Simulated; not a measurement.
**A flat layer of composition BP (2 atoms a cell), a constructed model, named by its composition alone, at the in-plane lattice given**

The numbers are results of PBE with D3(BJ) dispersion (plane waves to 420 eV, PAW), not measurements.

Model: 2-atom slab, 9x9x1 mesh, Fermi-Dirac 0.025 eV, dipole correction, all atoms relaxed; symmetry of the start imposed; no spin, no spin-orbit, no U.

End structure:

```xyz
2
Lattice="3.2043 0.0000 0.0000 -1.6021 2.7750 0.0000 0.0000 0.0000 17.0000" Properties=species:S:1:pos:R:3 pbc="T T T"
B      0.0000     1.8500     8.0000
P      1.6021     0.9250     8.0000
```

```yaml
gap_of_the_slab_on_its_k_mesh: 0.88 eV
highest_filled_level_below_the_top_vacuum_level: 5.11 eV
energy_released_by_relaxation: 0.000 eV
cost: roughly 70 core-seconds
```
